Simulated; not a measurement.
Adsorption energy and surface dipole of F on the 1x1 (100) surface of monoclinic ZrO2 (cut with top plane 2 O), one in a 1x1 cell, started at the site 'top O', worked from the runs' numbers; total energies count from the potentials' own zero.

Host crystal: monoclinic ZrO2, with a band gap (PBE, scalar-relativistic without spin-orbit coupling).

Method: PBE (plane waves to 420 eV, PAW).

Set-up: 25 atoms, 9.4 Å thick at the start under the adsorbate (thin: gaps and levels are the slab's own); mesh 4x4x1; 0.01 eV smearing; dipole correction on; 12 atoms held, the rest relaxed; no symmetry held; spin-polarised, ending with about 1.0 μB a cell, a value that depends on the mesh; orders that need a larger cell were not tried, no spin-orbit, no U, no dispersion correction. The slab shows no gap over 0.04 eV on its mesh. At the end it is bonded to Zr. In PBE it is, or lies within 0.03 eV of, the lowest of the starts that converged.

```csv
quantity,value
slab with the adsorbate,-43394.538 eV
"clean slab, same cell and mesh",-42587.328 eV
"reference, ½ F2(g)",-805.593 eV
area of the cell,28.19 Å²
change of the step from the bottom to the top vacuum level,1.528 eV
```

Problem. What is the adsorption energy against this reference?

Solution. E(slab + adsorbate) − E(slab) − E(reference) = -1.62 eV, so in this state the adsorbate is more stable than in the reference, at a coverage of 3.55 a nm².

Problem. What dipole does adsorption add to the slab along the outward normal (Helmholtz relation, ε₀ = 0.005526 e/(V·Å))?

Solution. p = −ε₀·A·ΔV = -0.238 e·Å = -1.14 D; its negative end points to the vacuum, which raises the vacuum level.
